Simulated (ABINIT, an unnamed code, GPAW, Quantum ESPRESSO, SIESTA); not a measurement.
Code comparison for YSi3Ir (I4mm, 5 atoms in the cell)

Self-consistent single point.

```xyz
5
Lattice="-2.1328 2.1328 4.9972 2.1328 -2.1328 4.9972 2.1328 2.1328 -4.9972" Properties=species:S:1:pos:R:3 pbc="T T T"
Y      0.0000     0.0000     9.9778
Si     0.0000     0.0000     4.1409
Si     2.1328     0.0000     2.6452
Si     0.0000     2.1328     2.6452
Ir     0.0000     0.0000     6.5165
```

All programs got the same cell, k-point mesh and kind of occupations (in the unnamed code's words: kpoints.mp_grid.grid = 9 9 9; scf.occupations.method = fermi_dirac; scf.occupations.width = 0.0073 Ry); potentials, basis and cutoffs are each program's usual ones.

| code | model | pressure (GPa) | largest force (eV/Å) | k-points | cutoff |
|---|---|---|---|---|---|
| Quantum ESPRESSO | PBEsol, GBRV 1.5 ultrasoft (PBESOL) pseudopotentials | -10.22 | 0.319 | 75 | 40 Ry |
| ABINIT | PBEsol, norm-conserving pseudopotentials (PseudoDojo nc-sr-04 PBEsol standard) | -10.05 | 0.324 | 75 | 36 Ha |
| SIESTA | GGA PBEsol, numerical atomic orbitals DZP, PseudoDojo PBEsol standard norm-conserving potentials (rewritten from UPF to PSML) | -9.86 | 0.332 | 365 | grid 300 Ry |
| GPAW | PBEsol, GPAW PAW datasets PBEsol (made by gpaw-setup) | -9.77 | 0.292 | 75 | 600 eV |
| unnamed code | PBEsol, PAW files made with PBE | -10.03 | 0.324 | 75 | 30.9 Ry |

Size of the force on each atom (eV/Å): Sizes of forces hide their directions.

```
code                 Y1    Si2    Si3    Si4    Ir5
----------------  -----  -----  -----  -----  -----
Quantum ESPRESSO  0.095  0.282  0.253  0.253  0.319
ABINIT            0.091  0.290  0.262  0.262  0.324
SIESTA            0.006  0.332  0.289  0.289  0.238
GPAW              0.098  0.291  0.243  0.243  0.292
unnamed           0.094  0.299  0.265  0.265  0.324
```

The spread over the programs that give each value: pressure within 0.45 GPa; largest force within 0.040 eV/Å.

The starting cell comes from a database of computed structures (which also holds hypothetical and non-ambient phases and stackings), without a prior relaxation at this level. Its lattice was rescaled by a random factor within 2.5 % of one. On the unnamed code's run: Spin-orbit coupling is off. Spin polarisation is off. In the base run, with a pressure of about -10 GPa the cell is away from its equilibrium volume at this level.

Why do the programs differ, and what cannot be compared?

Differences of this kind can come from the potentials, where these differ, and from what each basis and cutoff leave unconverged. The valence holds different numbers of electrons (Quantum ESPRESSO 38, ABINIT 40, SIESTA 40, GPAW 38, the unnamed code 40). The zero of total energies and Fermi levels follows the potentials and each program's conventions, so they are not compared here. SIESTA uses small atom-centred bases, whose incompleteness enters pressures, forces and empty levels differently from a plane-wave cutoff. The unnamed code's pressure is given at a fixed set of plane waves, as the other plane-wave codes print theirs. The unnamed code's smearing width was typed in Ry to four decimals, so it matches the others to a few per cent. The programs reduce the same mesh by symmetry to different extents, which changes the work and not the result. In the force vectors, only SIESTA lies more than 0.08 eV/Å from the median of the plane-wave programs, on Y and Ir.

Left out of this page: FLEUR (not drawn, or without a comparable value).

Keys are those of the unnamed code.
